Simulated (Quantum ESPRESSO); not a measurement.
```
KZnF3
1.0
    3.95021     0.00000     0.00000
    0.00000     3.95021     0.00000
    0.00000     0.00000    18.07110
K Zn F
2 2 6
Cartesian
  0.00000   0.00000   8.02369
  0.00000   0.00000  12.07110
  1.97510   1.97510   6.00000
  1.97510   1.97510  10.04741
  1.97510   1.97510   8.02369
  0.00000   1.97510   6.00000
  1.97510   0.00000   6.00000
  1.97510   1.97510  12.07110
  0.00000   1.97510  10.04741
  1.97510   0.00000  10.04741
```

Method of the run: PBE, PseudoDojo stringent norm-conserving (PBE) pseudopotentials (plane waves; Quantum ESPRESSO).

The set-up and first iterations of a Quantum ESPRESSO log for a (100) slab of KZnF3 (cut from a parent of space group no. 221; 10 atoms in the cell):

```
     G-vector sticks info
     --------------------
     sticks:   dense  smooth     PW     G-vecs:    dense   smooth      PW
     Sum        1489    1489    421               201241   201241   30383

     bravais-lattice index     =            6
     lattice parameter (alat)  =       7.4648  a.u.
     unit-cell volume          =    1902.9235 (a.u.)^3
     number of atoms/cell      =           10
     number of atomic types    =            3
     number of electrons       =       100.00
     number of Kohn-Sham states=           60
     kinetic-energy cutoff     =      85.0000  Ry
     charge density cutoff     =     340.0000  Ry
     scf convergence threshold =      1.0E-10
     mixing beta               =       0.3000
     number of iterations used =            8  local-TF  mixing
     Exchange-correlation= PBE
                           (   1   4   3   4   0   0   0)

     crystal axes: (cart. coord. in units of alat)
   [... lines left out ...]
         4        Zn     tau(   4) = (   0.5000000   0.5000000   2.5435123  )
         5        F      tau(   5) = (   0.5000000   0.5000000   2.0312077  )
         6        F      tau(   6) = (   0.0000000   0.5000000   1.5189077  )
         7        F      tau(   7) = (   0.5000000   0.0000000   1.5189077  )
         8        F      tau(   8) = (   0.5000000   0.5000000   3.0558123  )
         9        F      tau(   9) = (   0.0000000   0.5000000   2.5435123  )
        10        F      tau(  10) = (   0.5000000   0.0000000   2.5435123  )

     number of k points=     6  Gaussian smearing, width (Ry)=  0.0147
                       cart. coord. in units 2pi/alat
        k(    1) = (   0.0000000   0.0000000   0.0000000), wk =   0.1250000
        k(    2) = (   0.0000000   0.2500000   0.0000000), wk =   0.5000000
        k(    3) = (   0.0000000  -0.5000000   0.0000000), wk =   0.2500000
        k(    4) = (   0.2500000   0.2500000   0.0000000), wk =   0.5000000
        k(    5) = (   0.2500000  -0.5000000   0.0000000), wk =   0.5000000
        k(    6) = (  -0.5000000  -0.5000000   0.0000000), wk =   0.1250000

     Dense  grid:   201241 G-vectors     FFT dimensions: (  45,  45, 216)

     Initial potential from superposition of free atoms

     starting charge      99.9612, renormalised to     100.0000

     negative rho (up, down):  2.299E-05 0.000E+00
     Self-consistent Calculation

     iteration #  1     ecut=    85.00 Ry     beta= 0.30

     total energy              =   -1253.18600747 Ry
     estimated scf accuracy    <       1.18075818 Ry

     iteration #  2     ecut=    85.00 Ry     beta= 0.30

     total energy              =   -1252.98603552 Ry
     estimated scf accuracy    <       0.56517023 Ry

     iteration #  3     ecut=    85.00 Ry     beta= 0.30

     total energy              =   -1253.04728358 Ry
     estimated scf accuracy    <       0.09000127 Ry
```

### Question
Will this run converge, and how will it end?

### Answer
The run converged in 26 iterations. Its thresholds were met; that alone does not show that basis and mesh suffice. It ends on: free energy E − TS -17048.4075 eV; top of the valence band (on the code's own zero) -0.17 eV; gap on the k-point mesh 3.05 eV; pressure averaged over the cell with its vacuum 2.41 GPa; largest force (vector length) 0.546 eV/Å. The log goes on:

```
   [... 21 blocks of this kind left out ...]

     iteration # 25     ecut=    85.00 Ry     beta= 0.30

     total energy              =   -1253.03484190 Ry
     estimated scf accuracy    <          3.0E-10 Ry

     iteration # 26     ecut=    85.00 Ry     beta= 0.30
     End of self-consistent calculation

     the Fermi energy is     0.7328 ev

!    total energy              =   -1253.03484190 Ry
     estimated scf accuracy    <          3.9E-11 Ry
     smearing contrib. (-TS)   =      -0.00000000 Ry
     internal energy E=F+TS    =   -1253.03484190 Ry

     convergence has been achieved in  26 iterations

     Forces acting on atoms (cartesian axes, Ry/au):

     atom    1 type  1   force =     0.00000000    0.00000000   -0.00213275
     atom    2 type  1   force =     0.00000000    0.00000000   -0.00378060
     atom    3 type  2   force =     0.00000000    0.00000000    0.00876800
     atom    4 type  2   force =     0.00000000    0.00000000    0.01472279
     atom    5 type  3   force =     0.00000000    0.00000000   -0.00687252
     atom    6 type  3   force =     0.00000000    0.00000000   -0.01477326
     atom    7 type  3   force =     0.00000000    0.00000000   -0.01477326
   [... lines left out ...]
     atom   10 type  3   force =     0.00000000    0.00000000   -0.00118986

     Total force =     0.035347     Total SCF correction =     0.000017

          total   stress  (Ry/bohr**3)                   (kbar)     P=       24.15
   0.00017819   0.00000000   0.00000000           26.21        0.00        0.00
   0.00000000   0.00017819   0.00000000            0.00       26.21        0.00
   0.00000000   0.00000000   0.00013606            0.00        0.00       20.02

   JOB DONE.
```

For comparison: a first run was changed to give this one (lattice scaled in the plane by 0.98), and from it to this one the free energy rises by 11.1 meV/atom, the largest force goes from 0.405 to 0.546 eV/Å and the gap on the mesh moves little (3.049 to 3.051 eV).

The starting cell comes from a database of computed structures (which also holds hypothetical and non-ambient phases and stackings), without a prior relaxation at this level. The slab is cut from that crystal, and its faces are unrelaxed. Its lattice was rescaled in the plane by a random factor within 2.5 % of one. For this run, on top of that: lattice scaled in the plane by 0.98. Spin polarisation is off, though cut faces can carry moments; a gap of a slab can lie between surface states. The two faces of this cut differ, and no dipole correction was used.

The run was DFT, PBE, plane waves, PseudoDojo stringent norm-conserving (PBE) pseudopotentials. Main settings of its input:

```
key                                     value
-----------  --------------------------------
ecutwfc                                 85 Ry
occupations                          smearing
smearing                                gauss
degauss                             0.0147 Ry
mixing_mode                          local-TF
potentials   {K: K.upf, Zn: Zn.upf, F: F.upf}
K_POINTS                automatic 4 4 1 0 0 0
conv_thr                             1e-10 Ry
mixing_beta                               0.3
```
